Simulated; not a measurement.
Relaxation of the outer planes of the (110) surface of zinc-blende GaAs in its 1x1 cell (cut with top plane As + Ga, bottom plane As + Ga), outermost plane spacing 2.03 Å in the ideal cut.

These are PBE (plane waves to 420 eV, PAW) values and carry that method's errors.

Slab: 14 atoms, As7Ga7, 12.2 Å thick at the start; k 6x5x1, smearing 0.025 eV, dipole-corrected; all atoms relaxed; start symmetry kept, larger cells not searched; no spin, no spin-orbit, no U.

```csv
plane,atoms,bulk spacing to the next (Å),relaxed spacing (Å),change (%),rumpling (Å)
1,As + Ga,2.031,1.887,-7.1,0.69 (As outermost)
2,As + Ga,2.031,2.064,1.6,0.10 (Ga outermost)
```
